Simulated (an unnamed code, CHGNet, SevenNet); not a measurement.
# AgSbTe2 (R-3m, No. 166, 4 atoms in the cell; start mp-12360): properties by level of theory

```csv
level (code),lattice parameter a (Å),lattice parameter c (Å)
CHGNet 0.3.0,4.300,…
CHGNet-r²SCAN,4.273,…
SevenNet-0,…,…
PBE-D4 (unnamed code),4.290,20.457
```

**Question.** Some entries are withheld; supply them.

**Answer.** 
- CHGNet 0.3.0, lattice parameter c (Å): 21.474
- CHGNet-r²SCAN, lattice parameter c (Å): 21.597
- SevenNet-0, lattice parameter a (Å): 4.365
- SevenNet-0, lattice parameter c (Å): 20.975

Caveats: the relaxation could not lower the start's symmetry, so the cell can be a saddle point above a distorted one (CHGNet 0.3.0, CHGNet-r²SCAN, SevenNet-0, PBE-D4). The unnamed code's density-functional and Hartree–Fock values are scalar-relativistic unless marked +SOC, with PAW data made under PBE.

Static lattice: no zero-point or thermal effects.

A start named mp-… is a Materials Project structure, which need not be a measured phase.

The unnamed code is a first-principles code.
